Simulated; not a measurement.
Start of a relaxation of rock-salt TaC (1 1 1) on 3C silicon carbide (1 1 1) (film strained to the substrate, started from cuts of the bulks and a machine-learned relaxation; slabs C6Si6 and C4Ta4, which can lie off the formulas), prepared with a machine-learned potential:

```yaml
crystal:
  lattice:
    - [3.09713, 0.00000, -0.02968]
    - [1.54856, 2.68219, -0.03506]
    - [0.00749, -1.09173, 25.87821]
  atoms:
    - { symbol: C, position: [0.93280, 0.06528, 0.06390] }
    - { symbol: C, position: [0.21418, 0.43773, 0.16144] }
    - { symbol: C, position: [0.51439, 0.81179, 0.25952] }
    - { symbol: C, position: [0.83555, 0.18970, 0.35745] }
    - { symbol: C, position: [0.17353, 0.58186, 0.45535] }
    - { symbol: C, position: [0.50461, 0.97728, 0.55270] }
    - { symbol: Si, position: [0.60661, 0.72354, 0.04069] }
    - { symbol: Si, position: [0.88660, 0.09395, 0.13835] }
    - { symbol: Si, position: [0.18602, 0.46739, 0.23546] }
    - { symbol: Si, position: [0.50522, 0.84412, 0.33288] }
    - { symbol: Si, position: [0.84225, 0.23523, 0.43034] }
    - { symbol: Si, position: [0.18022, 0.61982, 0.52745] }
    - { symbol: C, position: [0.41433, 0.20116, 0.60498] }
    - { symbol: C, position: [0.74039, 0.58811, 0.70691] }
    - { symbol: C, position: [0.05811, 0.97453, 0.81017] }
    - { symbol: C, position: [0.36359, 0.35928, 0.91406] }
    - { symbol: Ta, position: [0.08979, 0.87281, 0.65523] }
    - { symbol: Ta, position: [0.40052, 0.28226, 0.75741] }
    - { symbol: Ta, position: [0.71522, 0.66812, 0.86117] }
    - { symbol: Ta, position: [0.01515, 0.04815, 0.96148] }
```

Calculation: PBE (plane waves to 420 eV, PAW). Scalar-relativistic, without spin–orbit coupling; the runs are not spin-polarised. Its k-point mesh 12×12×1, Fermi–Dirac width 0.05 eV.

Held fixed: cell quantities a, b, gamma; free forces relaxed under 0.04 eV/Å.

Q: What does it relax into, and how much energy is released?

A: The energy falls by 0.692 eV, and the end has space group Cm.

```yaml
crystal:
  lattice:
    - [3.09723, 0.00017, -0.01552]
    - [1.54843, 2.68197, -0.05345]
    - [0.12824, -1.33527, 26.14067]
  atoms:
    - { symbol: C, position: [0.95074, 0.06919, 0.06533] }
    - { symbol: C, position: [0.25158, 0.46717, 0.16168] }
    - { symbol: C, position: [0.55267, 0.86487, 0.25858] }
    - { symbol: C, position: [0.85378, 0.26243, 0.35543] }
    - { symbol: C, position: [0.15496, 0.65986, 0.45228] }
    - { symbol: C, position: [0.46069, 0.04811, 0.55045] }
    - { symbol: Si, position: [0.62578, 0.71920, 0.04077] }
    - { symbol: Si, position: [0.92610, 0.11814, 0.13808] }
    - { symbol: Si, position: [0.22725, 0.51576, 0.23480] }
    - { symbol: Si, position: [0.52839, 0.91326, 0.33158] }
    - { symbol: Si, position: [0.82962, 0.31055, 0.42839] }
    - { symbol: Si, position: [0.13558, 0.69836, 0.52515] }
    - { symbol: C, position: [0.40474, 0.15958, 0.60653] }
    - { symbol: C, position: [0.74103, 0.48774, 0.70988] }
    - { symbol: C, position: [0.03676, 0.89674, 0.81178] }
    - { symbol: C, position: [0.33643, 0.29721, 0.91242] }
    - { symbol: Ta, position: [0.10849, 0.75265, 0.66087] }
    - { symbol: Ta, position: [0.37995, 0.21027, 0.76113] }
    - { symbol: Ta, position: [0.69020, 0.58973, 0.86126] }
    - { symbol: Ta, position: [0.98435, 0.00128, 0.96055] }
```
